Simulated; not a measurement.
Starting geometry of a relaxation of a model of amorphous Al28O43Ag2, as a machine-learned potential (CHGNet) left it. It is a model cell: composition and starting density were chosen by hand, and all elements were melted together.

```xyz
73
Lattice="9.3285 0.0000 0.0000 0.0000 9.3285 0.0000 0.0000 0.0000 9.3285" Properties=species:S:1:pos:R:3 pbc="T T T"
Al     1.8237     5.1808     3.4057
Al     7.9748     6.5984     7.7454
Al     3.3760     1.3357     6.5434
Al     5.3647     5.3563     2.6607
Al     8.3715     1.7794     5.7651
Al     3.0625     2.2202     2.6315
Al     3.3914     4.6355     0.7071
Al     8.0782     6.3117     1.6514
Al     1.7145     6.2609     6.3614
Al     3.3130     8.4421     8.4151
Al     3.5570     7.5761     1.9290
Al     8.6705     6.5497     4.7023
Al     8.1025     3.8643     3.6524
Al     1.4342     3.5837     7.6773
Al     6.1243     9.1923     6.7774
Al     8.5659     0.8256     2.5995
Al     5.6240     2.0122     4.5415
Al     6.2296     4.5001     8.8470
Al     6.2478     8.2723     3.6795
Al     3.4688     7.7935     5.1604
Al     8.7778     3.6084     1.0080
Al     5.8021     5.7840     5.8526
Al     8.4691     1.8129     8.4686
Al     0.8534     8.8285     0.9112
Al     1.2683     8.9806     4.2173
Al     3.4757     4.1274     5.1506
Al     0.9985     6.2108     0.0625
Al     2.1645     1.7499     0.1311
O      4.3378     8.4290     0.5336
O      2.7630     6.0144     4.7615
O      2.5703     0.2047     5.4551
O      2.1217     7.4098     0.7454
O      0.1030     5.0170     4.1076
O      7.5972     5.9738     5.9884
O      2.9026     8.2312     3.4670
O      2.1833     4.9513     8.8385
O      5.1260     4.8333     0.8708
O      6.8781     0.2569     2.6127
O      0.3799     8.7637     2.6540
O      8.7313     0.7303     0.5877
O      3.0124     7.3304     6.9834
O      4.4868     0.2337     7.4038
O      2.4663     3.5255     3.7167
O      6.1212     0.3520     5.0292
O      2.0850     4.4505     6.3070
O      0.2697     5.1628     1.4812
O      5.2634     7.4223     5.2756
O      9.2986     2.6850     6.9710
O      2.6842     2.3248     7.8063
O      0.6592     2.8599     9.2758
O      0.6973     7.4932     5.2542
O      2.0101     1.0572     1.8138
O      7.7168     7.1477     3.3583
O      7.3691     3.1094     9.2468
O      4.3115     2.5696     5.6570
O      7.1340     4.8419     2.4949
O      6.8109     7.8639     7.6408
O      3.2867     2.9282     0.9842
O      8.6919     2.6713     2.4960
O      7.4658     5.6919     9.2313
O      7.2296     2.8679     4.8352
O      7.4378     1.0765     7.1603
O      8.9825     7.4361     0.5340
O      9.2143     0.9156     4.5041
O      5.4958     4.8941     7.3233
O      3.1405     5.6105     2.1973
O      5.2386     7.1373     2.6361
O      5.1120     4.7991     4.4230
O      4.7304     2.0157     3.0733
O      1.8223     0.1270     8.7249
O      0.3955     6.2500     7.6439
Ag     5.5493     1.6821     0.9735
Ag     6.6588     8.6432     0.4748
```

All values below come from PBE, scalar-relativistic without spin-orbit coupling (plane waves to 420 eV, PAW). Sampling: the zone centre alone; Fermi-Dirac width 0.02 eV; no spin polarisation. The cell may change its volume and shape.

Bonds are counted up to Al-Al 2.66 Å, Al-O 2.22 Å, Al-Ag 2.93 Å, O-O 1.58 Å, O-Ag 2.53 Å, Ag-Ag 3.19 Å. Two cations that share two anions don't count as bonded, nor two that share one unless they lie closer than Al-Al 2.59 Å, Al-Ag 2.85 Å, Ag-Ag 3.10 Å.

What does the relaxation do?

The energy falls by 22 meV/atom in 28 steps, and the largest force component goes from 0.36 to 0.021 eV/Å. The run converged. The volume changes by +2.9 %, to 835.3 Å³ (the energy change holds a step of up to some meV/atom where a fresh plane-wave basis is taken at the new cell). Stress components of up to 0.1 GPa stay. Mean coordination at one set of cut-offs (metal atoms count anions alone where O, N, F or Cl are present): Al 4.50 to 4.50, O 3.05 to 3.07, Ag 2.50 to 3.00.

How do the atoms move (Å, apart from the cell's own change and a common shift)?


```tsv
atom	dx	dy	dz
O52	-0.48	0.60	0.26
Al26	0.49	-0.26	0.39
Al9	0.37	-0.34	0.45
Al16	0.42	0.28	-0.14
Al19	0.27	0.14	-0.42
O47	-0.18	0.04	0.43
Al1	0.16	-0.14	0.41
O51	-0.29	0.34	-0.12
O30	-0.24	0.19	0.32
O70	0.23	0.00	0.36
O45	0.35	-0.16	0.17
O43	0.26	0.03	0.30
O65	-0.24	-0.14	-0.27
O46	-0.27	0.06	-0.25
O38	0.29	0.18	-0.12
O55	0.20	-0.29	0.08
O60	-0.26	0.11	-0.22
Al17	0.07	-0.34	-0.11
O40	0.14	0.03	-0.32
O44	-0.02	-0.26	-0.23
O57	0.28	0.15	-0.09
O41	-0.04	0.03	0.33
Al15	0.00	-0.24	-0.20
O64	0.20	0.18	-0.15
Ag72	0.24	0.16	0.08
O63	-0.07	-0.08	-0.28
Al20	-0.19	0.01	0.21
Al28	-0.23	0.04	0.15
O66	-0.01	-0.17	0.21
Al24	-0.11	-0.16	-0.19
O54	-0.14	0.09	-0.22
O62	-0.02	-0.01	-0.27
O59	-0.17	0.16	-0.14
O69	-0.10	-0.25	-0.03
Al8	-0.18	-0.04	-0.20
O53	0.09	0.03	-0.24
O39	0.09	0.12	-0.20
Al10	0.17	0.10	0.16
Al18	-0.17	0.03	-0.18
O71	0.06	-0.24	-0.04
Al7	-0.10	-0.15	0.14
O29	0.07	-0.01	0.21
Al6	-0.05	0.15	0.13
O31	-0.02	-0.11	0.17
Al23	-0.08	0.02	-0.18
Al3	0.09	-0.12	0.12
Al21	-0.14	0.06	-0.11
Al22	-0.05	0.18	0.02
O61	-0.03	-0.11	-0.15
O49	-0.07	-0.15	0.07
Al2	0.13	0.13	0.01
Ag73	-0.01	0.13	-0.12
Al4	-0.15	0.08	0.05
Al5	0.03	0.02	-0.17
O32	-0.04	-0.12	0.10
Al13	-0.14	0.06	-0.04
O56	-0.14	0.06	0.02
O42	0.11	-0.03	0.10
Al14	0.05	-0.14	-0.01
O35	-0.06	-0.08	0.11
O68	-0.04	0.13	0.05
O37	-0.10	0.01	-0.09
O34	-0.03	0.09	-0.09
Al12	0.01	0.04	-0.12
O50	-0.09	0.06	-0.05
Al27	0.00	-0.11	0.02
O48	0.00	0.03	-0.10
Al11	-0.03	0.02	0.09
O36	-0.01	-0.08	0.06
O58	-0.03	-0.04	0.08
O67	0.00	-0.01	0.08
Al25	-0.06	-0.01	-0.04
O33	0.00	0.02	-0.05
```
